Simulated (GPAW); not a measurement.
Worked example: self-consistent single point of Li₂VO₂ (P-3m1, 5 atoms in the cell) in GPAW.

Computed with vdW-DF-cx+U, GPAW PAW datasets PBE (gpaw-data 1.0.1) (plane waves; GPAW).

```
CELL_PARAMETERS angstrom
      3.23017     0.00000     0.00000
     -1.61509     2.79741     0.00000
      0.00000     0.00000     5.19310
ATOMIC_POSITIONS crystal
  Li 0.33333 0.66667 0.13465
  Li 0.66667 0.33333 0.86535
  V  0.00000 0.00000 0.50000
  O  0.33333 0.66667 0.74015
  O  0.66667 0.33333 0.25985
```
Moments meant for the start (each program seeds them in its own way; μB, in the order of the atoms Li Li V O O): 0.0 0.0 2.0 0.0 0.0.

Reference input (self-consistent single point, DFT PBEsol+U, plane waves, GPAW PAW datasets PBEsol (made by gpaw-setup)): spinpol = true; mode = pw; ecut = 900 eV; xc = PBEsol; setups = {V: :d,3.25}; kpts = 8 8 4; mesh shift (steps) = 0 0 0; occupations.name = fermi-dirac; occupations.width = 0.05 eV; nbands = -4; convergence.density = 1e-05 e/electron; convergence.energy = 1e-05 eV/electron. This run's input differs from it in these lines:

```diff
@@ -19,3 +19,3 @@
             mode=PW(900),
-            xc='PBEsol',
+            xc={'name': 'vdW-DF-cx', 'backend': 'libvdwxc'},
             setups={'V': ':d,3.25'},
```

Its files differ too (potentials: GPAW PAW datasets PBE (gpaw-data 1.0.1)).

Log, with long lists cut:

```
     iter     time        total  log10-change:  magmom
                         energy   eigst   dens
iter:   1 --:--:--    -8.799107   +0.75           +2.0102
iter:   2 --:--:--    -9.619061   -0.06  -1.01    +2.6040
iter:   3 --:--:--    -9.066541   -0.08  -1.05    +3.0904
iter:   4 --:--:--    -9.289006   -0.04  -1.23    +3.0010
iter:   5 --:--:--    -9.434666   -0.97  -1.42    +3.0069
   [... 7 lines left out ...]
iter:  13 --:--:--    -9.474380   -2.27  -2.36    +3.0000
iter:  14 --:--:--    -9.475500   -3.15  -3.06    +3.0000
iter:  15 --:--:--    -9.474499   -2.98  -2.93    +3.0000
   [... lines left out ...]
iter:  18 --:--:--    -9.474489c  -3.77  -3.36    +3.0000
iter:  19 --:--:--    -9.474412c  -4.32  -3.46    +3.0000
iter:  20 --:--:--    -9.474445c  -4.21  -3.49    +3.0000
iter:  21 --:--:--    -9.474430c  -4.33  -3.49    +3.0000
   [... 7 lines left out ...]
iter:  29 --:--:--    -9.474421c  -6.39  -4.70    +3.0000
iter:  30 --:--:--    -9.474421c  -6.67  -4.87    +3.0000
iter:  31 --:--:--    -9.474421c  -6.81  -4.95    +3.0000
iter:  32 --:--:--    -9.474421c  -7.02  -4.98    +3.0000
iter:  33 --:--:--    -9.474421c  -7.28  -5.20c   +3.0000
iter:  34 --:--:--    -9.474421c  -7.55c -5.24c   +3.0000
Converged after 34 iterations.

Dipole moment: (-0.000000, 0.000000, 0.000000) |e|*Ang

Total magnetic moment: (0.000000, 0.000000, 3.000000)
Local magnetic moments:
   0 Li ( 0.000000,  0.000000,  0.000522)
   1 Li ( 0.000000,  0.000000,  0.000522)
   2 V  ( 0.000000,  0.000000,  2.617835)
   3 O  ( 0.000000,  0.000000,  0.006774)
   4 O  ( 0.000000,  0.000000,  0.006774)

Energy contributions relative to reference atoms: (reference = -30307.775805)

Kinetic:        +31.562416
Potential:      -27.545207
External:        +0.000000
XC:             -13.973344
Entropy (-ST):   -0.000000
Local:           +0.481714
SIC:             +0.000000
--------------------------
Free energy:     -9.474421
Extrapolated:    -9.474421

Non-local vdW-DF-cx correlation energy: 2.593533
Semilocal GGA_X_LV_RPW86+LDA_C_PW energy: -230.007793
   [... lines left out ...]
Fermi level: 6.93442
Gap: 2.386 eV
Direct gap: 3.001 eV
   [... lines left out ...]
Energy (eV): -9.474421

Forces in eV/Ang:
  0 Li    0.00000   -0.00000   -0.08938
  1 Li   -0.00000    0.00000    0.08938
  2 V     0.00000    0.00000    0.00000
  3 O    -0.00000   -0.00000   -0.12560
  4 O    -0.00000    0.00000    0.12560

   [... lines left out ...]
```

The run converged in 34 iterations. Against the reference run the largest force goes from 0.099 to 0.126 eV/Å, the gap on the mesh goes from 2.111 to 2.386 eV and the size of the net moment stays at 0.60 μB/atom.

The starting cell comes from a database of computed structures (which also holds hypothetical and non-ambient phases and stackings), without a prior relaxation at this level. With one magnetic atom in the cell only a parallel order is possible. With U or open f shells several self-consistent states can exist.

Cost on one core of a shared machine: roughly 2 min.
